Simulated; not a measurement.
AlN with two functionals, 2 layers

The reference is AlN in the zinc blende structure (space group F-43m, No. 216; a = 4.4032 Å). Axes: x, y, z lie along the cube axes.

(Cell as relaxed with PBE.)

Levels (PAW): PBE (420 eV, scalar-relativistic without spin-orbit coupling); r2SCAN (500 eV, spin-orbit coupling left out).

Each level relaxes its own structure.

```tsv
base	PBE	r2SCAN
volume per atom	10.67 Å³	10.43 Å³
lattice parameter a	8.321 bohr	8.258 bohr
band gap	3.31 eV	3.94 eV
```

Modification: a free-standing slab of 2 layers (4 atoms, 2 a layer) is cut normal to [110], with 15 Å of vacuum and the in-plane cell held at bulk.

```csv
quantity,PBE,r2SCAN
excess energy per area of both faces (slab less bulk energy over the cell's area: twice a surface energy),3.53 J/m²,[?]
shift of the gap caused by the change,-0.46 eV,[?]
band gap,2.86 eV,[?]
```

### Question
What does r2SCAN give?

### Answer

- excess energy per area of both faces (slab less bulk energy over the cell's area: twice a surface energy), r2SCAN: 4.05 J/m²
- shift of the gap caused by the change, r2SCAN: -0.56 eV
- band gap, r2SCAN: 3.38 eV

PBE's excess energy per area of both faces lies 0.52 J/m² below r2SCAN's; PBE's shift of the gap caused by the change lies 0.107 eV above r2SCAN's; PBE's band gap lies 0.52 eV below r2SCAN's. Neither level is exact; r2SCAN is the comparison here, not a measurement.

The excess energy carries the mismatch between the slab's and the bulk's meshes. No phonon test of stability was made. This is not the structure that AlN has at room temperature and ambient pressure.
